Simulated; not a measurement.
We consider GeS2 (I-42d, No. 122, 6 atoms in the cell; start mp-7582), described by PBE-D3(BJ) (plane waves, PAW).

Numerical settings: plane-wave cutoff 500 eV, 10×10×10 k mesh, Fermi–Dirac smearing 0.05 eV, scalar-relativistic PAW data made under PBE.

Cell (relaxed at this level):

```yaml
crystal:
  lattice:
    - [-2.72834, 2.72834, 4.64101]
    - [2.72834, -2.72834, 4.64101]
    - [2.72834, 2.72834, -4.64101]
  atoms:
    - { symbol: Ge, position: [0.00000, 0.00000, 0.00000] }
    - { symbol: Ge, position: [0.75000, 0.25000, 0.50000] }
    - { symbol: S, position: [0.62811, 0.62500, 0.50311] }
    - { symbol: S, position: [0.37500, 0.87811, 0.00311] }
    - { symbol: S, position: [0.12189, 0.12500, 0.49689] }
    - { symbol: S, position: [0.87500, 0.37189, 0.99689] }
```

Q: Estimate the band gap that the calculation returns.

A: 
- band gap: 2.26 eV (on the SCF k mesh)

Note: the relaxation could not lower the start's symmetry, so the cell can be a saddle point above a distorted one.

Spin–orbit coupling is not included.

The computed numbers hold no vibrational or temperature effects.

Cost on a shared machine: around 8 core-minutes (rough).

A start named mp-… is a Materials Project structure, which need not be a measured phase.
